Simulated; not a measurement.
# A computed series for ZnTe: response to strain

The reference is ZnTe in the zinc blende structure (space group F-43m, No. 216).

```yaml
crystal:
  lattice:
    - [0.00000, 3.05670, 3.05670]
    - [3.05670, 0.00000, 3.05670]
    - [3.05670, 3.05670, 0.00000]
  atoms:
    - { symbol: Te, position: [0.75000, 0.75000, 0.75000] }
    - { symbol: Zn, position: [0.00000, 0.00000, 0.00000] }
```

Cartesian axes are those of the cell as printed.

Strains are applied to the cell and any free atomic positions relax; under biaxial strain the out-of-plane vector relaxes too; under stress the whole cell relaxes.

Levels (PAW): r2SCAN (500 eV, spin-orbit coupling left out); HSE06 (420 eV, no spin-orbit coupling).

Band gaps by level, all at the geometries relaxed with r2SCAN:

| case | r2SCAN | HSE06 |
|---|---|---|
| base | 1.79 eV | 2.24 eV |
| biaxial strain −1.00 %, plane normal [111], relaxed out of plane | 1.82 eV | 2.27 eV |
| isotropic strain −0.73 % | 1.90 eV | 2.36 eV |
| uniaxial stress, 3 GPa compression along x | 1.61 eV | 2.05 eV |
| tensor shear ε_xy = −1.56 % | 1.67 eV | 2.12 eV |
| tensor shear ε_xz = +1.32 % | 1.69 eV | 2.14 eV |

Single points use the geometry relaxed with r2SCAN. With Te present, leaving out spin-orbit coupling can change the band edges. Stability under load was not tested beyond the relaxation.
